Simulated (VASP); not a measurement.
**Li2Se: energy against strain**

Li2Se (antifluorite, Fm-3m, 18.000 Å³/atom and stress up to 0.05 GPa in the relaxed cell, cube axes along x, y and z) under an equal strain ε along x and y, with z held. PBE in VASP (plane waves, PAW), 600 eV, 10×10×10 Γ-centred mesh, Gaussian smearing 0.05 eV; ions are relaxed, or left where forces stay under 0.02 eV/Å, within the symmetry of each cell.

Here s stands for strain and y for E less E0.

```
strain (%)  E less E0 (meV/atom)
----------  --------------------
-3.00                          ?
-1.50                       2.74
-1.00                       1.32
-0.50                       0.42
0.00                        0.00
0.50                        0.07
1.50                        1.56
```

**Question.** Using a parabola, estimate the missing y at s = -3.00 from the other rows, showing the fit.

**Answer.** Least squares gives y = 0.000 - 0.3851·s + 0.9538·s². Residuals (row less fit): 0.016, -0.019, -0.011, 0.000, 0.024, -0.008; standard error 0.022 (degrees of freedom: 3). Twice the quadratic coefficient over the volume, 2 × 0.9538 meV × 10⁴ × 0.1602 / 18.000 Å³, is the elastic constants 2(C11 + C12) = 170 ± 2 GPa (± standard error of the fit, which holds the terms cut off). At the withheld row, y = 0.000 - 0.3851 × (-3.0) + 0.9538 × (-3.0)² = 9.739 meV/atom. The calculation gives 10.15 meV/atom, 0.411 meV/atom above the prediction (4.0 % of the range of y in the table). The row lies outside the fitted rows, so this is an extrapolation. From the scatter of the fitted rows alone, a prediction at this place has a standard error of 0.083 meV/atom, so the miss is 5.0 times that.

A polynomial of degree 3 through the 11 other runs of the series gives 10.15 there, so most of the miss is curvature that the fit leaves out. Rows are the converged runs of the series near zero and its far end, less any whose ions stayed unrelaxed beside relaxed ones; series whose fitted rows scatter by over a few per cent of the range, as at a crossing or softening among them, aren't shown in this form. Most that stay on the fit to the last digits aren't either.
